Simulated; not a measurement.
Checking a run of the unnamed code on the (110) slab of Cu3Au (cut from a parent of space group no. 221; 8 atoms in the cell). The aim is a self-consistent single point with DFT, PBE, plane waves, default PAW files.

Input as run:

Unnamed-code input:
```yaml
crystal:
  lattice:
    - [3.709616, 0.000000, 0.000000]
    - [0.000000, 5.246189, 0.000000]
    - [0.000000, 0.000000, 17.962000]
  atoms:
    - { symbol: Cu, position: [0.500000, 0.375000, 0.389712] }
    - { symbol: Cu, position: [0.500000, 0.875000, 0.389712] }
    - { symbol: Cu, position: [0.000000, 0.125000, 0.463239] }
    - { symbol: Cu, position: [0.500000, 0.875000, 0.536761] }
    - { symbol: Cu, position: [0.500000, 0.375000, 0.536761] }
    - { symbol: Cu, position: [0.000000, 0.625000, 0.610288] }
    - { symbol: Au, position: [0.000000, 0.625000, 0.463239] }
    - { symbol: Au, position: [0.000000, 0.125000, 0.610288] }
basis:
  ecutwfc: 15.4 Ry
kpoints:
  mp_grid:
    grid: [5, 4, 1]
hamiltonian:
  xc: pbe
  pseudopotentials:
    kind: paw
scf:
  occupations:
    method: cold
    width: 0.02 Ry
output:
  forces: true
  eigenvalues: true
  stress: true
```

Log, with long lists cut:

```
WARN basis.ecutwfc = 209.5276740941076 eV is below the records' recommended cutoff, and the density's cutoff is lower with it unless basis.ecutrho_ratio is …
WARN dft: RAYON_NUM_THREADS=1 ignored (pool sized by the plan → 1); use --threads N
Pseudopotentials: kind: paw
Pseudopotential: Cu, paw, valence charge 19
Pseudopotential: Au, paw, valence charge 19
Crystal: 8 atoms, lattice volume = 349.565 Å³
Basis set: ecut = 209.5276740941076 eV, 2419 PW (Γ), exchange–correlation on 36×50×180 points (8 copies of the dense FFT grid, shifted against one another)
Bands: 92, of which v1, the nominal top of the filled ones, is band 76 counted from 1 (75 counted from 0)
Symmetry: 4 space group operations
Space group: Pmm2 (ITA 25), of the structure as read, at distance tolerance 7.0e-5 Å
k-points: 9 of 20
Initial density: superposition of atomic densities (neutral atoms: chi_scale 0, normalization atom), corrected by the library's trained network
Initial wavefunctions: pseudopotential atomic-orbital guess
Eigensolver: davidson
Functional: x = pbe(κ = 0.804, μ = 0.2195149727645171), c = pbe(β = 0.06672455060314922)
SCF iter   1: F=—  HF=-65979.069096 eV  |F-HF|=—  |Δ(HF+E_count)|=         —  Δρ=8.54e-2  dr2=1.09e1  ethr=1.77e-3  ⟨swp⟩=7.6  Hψ=3347  notcnv=0
all-band conjugate gradients solve this SCF's bands
preconditioner: auto → LDOS
SCF iter   2: F=—  HF=-66002.982391 eV  |F-HF|=—  |Δ(HF+E_count)|=    2.39e1  S|Δr|=    0.00e0  Δρ=2.13e-1  dr2=8.42e1  ethr=1.77e-3  ⟨swp⟩=3.4  Hψ=2468  notcnv=0  defer=61  recentre
   [... lines left out ...]
SCF iter  10: F=—  HF=-65967.652872 eV  |F-HF|=—  |Δ(HF+E_count)|=   7.36e-6  S|Δr|=    0.00e0  Δρ=1.34e-5  dr2=6.76e-7  ethr=2.25e-9  ⟨swp⟩=2.0  Hψ=1151  notcnv=0  defer=68
SCF iter  11: F=—  HF=-65967.652874 eV  |F-HF|=—  |Δ(HF+E_count)|=   1.75e-6  S|Δr|=    0.00e0  Δρ=5.65e-6  dr2=1.01e-7  ethr=4.45e-10  ⟨swp⟩=2.3  Hψ=1422  notcnv=0  defer=68
SCF iter  12: F=-65967.652874 eV  HF=-65967.652874 eV  |F-HF|=9.40e-9  |Δ(HF+E_count)|=   1.98e-8  S|Δr|=    0.00e0  Δρ=2.22e-6  dr2=1.43e-8  ethr=6.58e-11  ⟨swp⟩=12.3  Hψ=3603  notcnv=0
SCF 1 converged in 12 iterations: F = -65967.652874 eV  dr2 = 1.43e-8
Stability not checked (fill_not_monotonic)
Free energy (F): -65967.652874 eV
Internal energy: -65967.650670 eV  (E = F + TS)
E sigma→0 (E₀):  -65967.652139 eV
Entropy (-TS):   -0.002204 eV (-0.275 meV/atom)
Fermi energy:    2.145486 eV
--- Forces (eV/Å), atoms counted from 1 ---
  atom   1  Cu    -0.00000000    -0.18390847     0.71128091
  atom   2  Cu    -0.00000000     0.18390847     0.71128091
  atom   3  Cu     0.00000000    -0.00000000    -0.27620193
   [... lines left out ...]
  atom   8  Au     0.00000000     0.00000000    -0.50812402
--- Stress (GPa, compression-positive) ---
       -4.252221       0.000000       0.000000
        0.000000      -4.000777       0.000000
        0.000000       0.000000      -2.094282
  P = ⅓ Tr σ = -3.4491 GPa (-34.491 kbar)
  The stress holds the Pulay correction. Without it, at fixed plane waves, as pw.x and ABINIT print it: P = -179.9008 GPa
```

### Question
Is this run sound? If not, what is wrong?

### Answer
The run is not sound. The fault is a basis or grid far too coarse for these potentials. The error of an incomplete plane-wave basis or grid does not cancel at such settings. To fix it, restore the cutoff that the potentials need and check convergence. The run converged in 12 iterations without an error; against the sound input the free energy rises by about 10 eV/atom and the largest force goes from 0.914 to 0.735 eV/Å.

An input that runs soundly differs in these lines (not the only fix; some lines may just follow from the change or write a value another way):
```diff
-basis:
-  ecutwfc: 15.4 Ry
```

With that input, the run converged in 14 iterations: free energy E − TS (on the zero of these files) -66050.383 eV; Fermi level (on the code's own zero) 2.24 eV; pressure averaged over the cell with its vacuum -0.32 GPa; largest force (vector length) 0.914 eV/Å (DFT, PBE, plane waves, default PAW files).

On the sound input: the starting cell comes from a database of computed structures (which also holds hypothetical and non-ambient phases and stackings), without a prior relaxation at this level. The slab is cut from that crystal, and its faces are unrelaxed. Its lattice was rescaled in the plane by a random factor within 2.5 % of one. Spin-orbit coupling is off. Spin polarisation is off. The two faces of this cut differ, and no dipole correction was used. Without a gap this mesh is coarse (it stands for a supercell whose shortest in-plane vector is 19 Å).
